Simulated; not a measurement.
An input for (SrS)6/(YAs)6 rock salt (001) superlattice on YAs (YAs held in this type, which need not be the stable form):

Input:
```yaml
crystal:
  lattice:
    - [4.119236918, 0.0, 0.0]
    - [0.0, 4.119236918, 0.0]
    - [0.0, 0.0, 36.115819387]
  atoms:
    - { symbol: Sr, position: [0.0, 0.0, 0.0] }
    - { symbol: S, position: [0.5, 0.5, 0.0] }
    - { symbol: Sr, position: [0.5, 0.5, 0.0860371] }
    - { symbol: S, position: [0.0, 0.0, 0.0860371] }
    - { symbol: Sr, position: [0.0, 0.0, 0.1720742] }
    - { symbol: S, position: [0.5, 0.5, 0.1720742] }
    - { symbol: Sr, position: [0.5, 0.5, 0.2581114] }
    - { symbol: S, position: [0.0, 0.0, 0.2581114] }
    - { symbol: Sr, position: [0.0, 0.0, 0.3441485] }
    - { symbol: S, position: [0.5, 0.5, 0.3441485] }
    - { symbol: Sr, position: [0.5, 0.5, 0.4301856] }
    - { symbol: S, position: [0.0, 0.0, 0.4301856] }
    - { symbol: Y, position: [0.0, 0.0, 0.5135189] }
    - { symbol: As, position: [0.5, 0.5, 0.5135189] }
    - { symbol: Y, position: [0.5, 0.5, 0.5941485] }
    - { symbol: As, position: [0.0, 0.0, 0.5941485] }
    - { symbol: Y, position: [0.0, 0.0, 0.674778] }
    - { symbol: As, position: [0.5, 0.5, 0.674778] }
    - { symbol: Y, position: [0.5, 0.5, 0.7554076] }
    - { symbol: As, position: [0.0, 0.0, 0.7554076] }
    - { symbol: Y, position: [0.0, 0.0, 0.8360371] }
    - { symbol: As, position: [0.5, 0.5, 0.8360371] }
    - { symbol: Y, position: [0.5, 0.5, 0.9166667] }
    - { symbol: As, position: [0.0, 0.0, 0.9166667] }
basis:
  ecutwfc: 420
  ecutrho_ratio: 4
  xc_grid: 2
kpoints:
  mp_grid: { grid: [9, 9, 1] }
hamiltonian:
  xc: pbe
  dispersion: none
  pseudopotentials: { kind: paw }
scf:
  n_extra_bands: 36
  occupations: { method: fermi_dirac, width: 0.05 }
output:
  forces: true
  stress: true
relax:
  f_tol: 0.02
  max_steps: 60
  cell: { fix: [a, b, angles], stress_tol: 0.08 }
```

All values below come from PBE (plane waves to 420 eV, PAW). Spin–orbit coupling is left out. Its k-point mesh 9×9×1, Fermi–Dirac width 0.05 eV.

### Question
Write the closing report of this run, without the band table and long remarks, to eight decimals at most.

### Answer
```
SCF converged after 12 iterations
Free energy (F): -78950.640944 eV
Harris-Foulkes:  -78950.640944 eV  (|F-HF|=2.18e-10)
Internal energy: -78950.630895 eV  (E = F + TS)
E sigma→0 (E₀):  -78950.635919 eV
Entropy (-TS):   -0.010049 eV (-0.419 meV/atom)
Fermi energy:    9.161755 eV
--- Per-component energies (eV) ---
  E_band       = -2542.661795
  E_kinetic    = 4587.389519
  E_local      = -54786.994060  (includes V_loc(G=0)·N_el)
  E_nonlocal   = -2345.063621
  E_hartree    = 26199.526115
  E_xc         = -3159.565991
  E_vxc        = -3195.721856  (∫ρ·V_xc dr)
  E_paw        = -47733.517642  (= ΣΔE_a)
  E_vpaw       = 798.674853  (= ΣTr[D̂ρ^β])
  E_aug_tail   = 0.000074  (compensation charges beyond the density's cutoff)
  E_ewald      = -1712.405289
  E_smearing   = -0.010049  (= −TS)
  E_closure    = 0.000000  (closes the sum)
  Σ components = -78950.640944   (vs F -78950.640944, Δ=0.00e0)
--- Forces (eV/Å), atoms counted from 1 ---
  atom   1  Sr    0.00000000     0.00000000    -0.01103823
  atom   2  S     0.00000000     0.00000000    -0.01050997
  atom   3  Sr    0.00000000     0.00000000     0.00102586
  atom   4  S      0.00000000     0.00000000     0.00057774
  atom   5  Sr    0.00000000     0.00000000     0.00086514
  atom   6  S      0.00000000     0.00000000    -0.00062796
  atom   7  Sr    0.00000000     0.00000000    -0.00086514
  atom   8  S      0.00000000     0.00000000     0.00062796
  atom   9  Sr    0.00000000     0.00000000    -0.00102586
  atom  10  S      0.00000000     0.00000000    -0.00057774
  atom  11  Sr    0.00000000     0.00000000     0.01103823
  atom  12  S     0.00000000     0.00000000     0.01050997
  atom  13  Y      0.00000000     0.00000000    -0.01922999
  atom  14  As    0.00000000     0.00000000     0.00429137
  atom  15  Y     0.00000000     0.00000000    -0.01027688
  atom  16  As     0.00000000     0.00000000     0.00533874
  atom  17  Y     0.00000000     0.00000000     0.00624362
  atom  18  As    0.00000000     0.00000000    -0.00497657
  atom  19  Y     0.00000000     0.00000000    -0.00624362
  atom  20  As    0.00000000     0.00000000     0.00497657
  atom  21  Y     0.00000000     0.00000000     0.01027688
  atom  22  As     0.00000000     0.00000000    -0.00533874
  atom  23  Y      0.00000000     0.00000000     0.01922999
  atom  24  As    0.00000000     0.00000000    -0.00429137
  max |Σ_I F_I| component: 3.47e-18 eV/Å
--- Stress (GPa, compression-positive) ---
        2.933745       0.000000       0.000000
        0.000000       2.933745      0.000000
        0.000000      0.000000      -0.026804
  P = ⅓ Tr σ = 1.9469 GPa (19.469 kbar)
--- Relaxed structure (4 steps of the walk, 3 accepted, 1 SCFs on fresh bases) ---
  F+E_penalty+E_count = -78950.64094385 eV   max|allowed force component| = 1.923e-2 eV/Å   (the final SCF, on the basis selected at the relaxed cell)
  cell:  # Å, volume = 610.1062 Å³
    - [4.11923692, 0.0, 0.0]
    - [0.0, 4.11923692, 0.0]
    - [0.0, 0.0, 35.95604457]
  atoms:
    - { symbol: Sr, position: [0.0, 0.0, 0.00225539] }
    - { symbol: S, position: [0.50000000, 0.50000000, 0.00017042] }
    - { symbol: Sr, position: [0.50000000, 0.50000000, 0.08675868] }
    - { symbol: S, position: [0.0, 0.0, 0.08731917] }
    - { symbol: Sr, position: [0.0, 0.0, 0.17247192] }
    - { symbol: S, position: [0.50000000, 0.50000000, 0.17227085] }
    - { symbol: Sr, position: [0.50000000, 0.50000000, 0.25771368] }
    - { symbol: S, position: [0.0, 0.0, 0.25791475] }
    - { symbol: Sr, position: [0.0, 0.0, 0.34342692] }
    - { symbol: S, position: [0.50000000, 0.50000000, 0.34286643] }
    - { symbol: Sr, position: [0.50000000, 0.50000000, 0.42793021] }
    - { symbol: S, position: [0.0, 0.0, 0.43001518] }
    - { symbol: Y, position: [0.0, 0.0, 0.51211006] }
    - { symbol: As, position: [0.50000000, 0.50000000, 0.51298538] }
    - { symbol: Y, position: [0.50000000, 0.50000000, 0.59380911] }
    - { symbol: As, position: [0.0, 0.0, 0.59320816] }
    - { symbol: Y, position: [0.0, 0.0, 0.67442384] }
    - { symbol: As, position: [0.50000000, 0.50000000, 0.67469196] }
    - { symbol: Y, position: [0.50000000, 0.50000000, 0.75576176] }
    - { symbol: As, position: [0.0, 0.0, 0.75549364] }
    - { symbol: Y, position: [0.0, 0.0, 0.83637649] }
    - { symbol: As, position: [0.50000000, 0.50000000, 0.83697744] }
    - { symbol: Y, position: [0.50000000, 0.50000000, 0.91807554] }
    - { symbol: As, position: [0.0, 0.0, 0.91720022] }
```

Cost: about 16 core-minutes (a rough figure).
